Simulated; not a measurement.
The starting structures come from a database of crystals and need not be the phases stable at ambient conditions.

By PBEsol, the system below comes out a metal.

Without scattering a metal conducts by its projected Fermi surface.

```
CELL_PARAMETERS angstrom
      3.13302     0.00000     0.00000
     -1.56651     2.71328     0.00000
      0.00000     0.00000    18.62398
ATOMIC_POSITIONS crystal
  Ti 0.66667 0.33333 0.37260
  Ti 0.33333 0.66667 0.62740
  Ti 0.33333 0.66667 0.87260
  Ti 0.66667 0.33333 0.12740
  Ti 0.00000 0.00000 0.50000
  Ti 0.00000 0.00000 0.00000
  Al 0.00000 0.00000 0.75000
  Al 0.00000 0.00000 0.25000
  C  0.33333 0.66667 0.43054
  C  0.66667 0.33333 0.56946
  C  0.66667 0.33333 0.93054
  C  0.33333 0.66667 0.06946
```

Space group of this cell: P6_3/mmc. The cell is strained (lengths across the current scaled by 1.02, ions clamped); by PBEsol its mean pressure is -10.7 GPa.

The current flows along the normal of the first two printed cell vectors, the (001) (indices of the unstrained crystal) plane of the conventional cell. No spin-orbit coupling; the value is a mean over 0.1 eV about the Fermi level.

Problem. State the ballistic conductance per area according to PBEsol run with an electronic-structure code.

Solution. 0.18 × 10¹⁵ S/m² for both spins.
